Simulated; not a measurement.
```
CELL_PARAMETERS angstrom
      3.12506     0.00000     0.00000
      0.00000     3.12506     0.00000
      0.00000     0.00000    26.04972
ATOMIC_POSITIONS crystal
  Mg 0.00000 0.00000 0.00229
  O  0.50000 0.50000 0.00156
  Mg 0.50000 0.50000 0.08165
  O  0.00000 0.00000 0.08182
  Mg 0.00000 0.00000 0.16147
  O  0.50000 0.50000 0.16142
  Mg 0.50000 0.50000 0.24111
  O  0.00000 0.00000 0.24117
  Mg 0.00000 0.00000 0.32094
  O  0.50000 0.50000 0.32077
  Mg 0.50000 0.50000 0.40030
  O  0.00000 0.00000 0.40102
  Ta 0.00000 0.00000 0.49097
  N  0.50000 0.50000 0.48010
  Ta 0.50000 0.50000 0.56648
  N  0.00000 0.00000 0.57693
  Ta 0.00000 0.00000 0.66321
  N  0.50000 0.50000 0.65257
  Ta 0.50000 0.50000 0.73937
  N  0.00000 0.00000 0.75001
  Ta 0.00000 0.00000 0.83610
  N  0.50000 0.50000 0.82565
  Ta 0.50000 0.50000 0.91162
  N  0.00000 0.00000 0.92249
```

These are PBE (plane waves to 420 eV, PAW) values and carry that method's errors. No spin–orbit coupling; the runs are not spin-polarised. Its k-point mesh 12×12×2, Fermi–Dirac width 0.05 eV.

**Question.** This cell holds two materials in layers. Name them, and give its band alignment.

**Answer.** A (001) superlattice of 6 layers of MgO and 6 of TaN (both built in the rock salt type), in-plane lattice that of TaN; the cell holds Mg6O6Ta6N6 (this type need not be TaN's stable form: on relaxing, its Ta planes drew together in pairs and the N atoms moved out of those planes). TaN is a metal, and barriers are from its Fermi level to the edges of the other layer. The negative electron barrier means that the Fermi level lies above MgO's conduction band edge in PBE, which makes MgO's gap far too small. Electrons can then spill into MgO, so both barriers are rough.
| Quantity | Value |
|---|---|
| strain of bulk MgO held on this lattice, in plane and along the normal | +3.90 %, then -2.34 % |
| hole barrier (PBE) | 4.02 eV |
| electron barrier (PBE) | -0.10 eV |
